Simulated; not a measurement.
# A computed series for TlBr: thickness series

The reference is TlBr in the CsCl type structure (space group Pm-3m, No. 221; a = 3.915 Å). Axes: x, y, z lie along the cube axes.

Free-standing slabs (2 atom(s) a layer) normal to [110] with 15 Å of vacuum; in-plane cell held at bulk.

All numbers come from PBEsol (PAW; 420 eV plane waves; without spin-orbit coupling), earlier PAW set.

Question: Only one of these has a direct gap. Which?
(A) 7 layers
(B) 2 layers
(C) 4 layers
(D) 1 layer
(E) 6 layers

Answer: E, 6 layers. Computed: 7 layers: indirect, Y → X; 1 layer: indirect, Y → X; 2 layers: indirect, X → Y; 6 layers: direct at Y; 4 layers: indirect, X → Y

With Tl present, leaving out spin-orbit coupling can change the band edges. No phonon test of stability was made. Labels are those of the standard path for the cell's own space group.
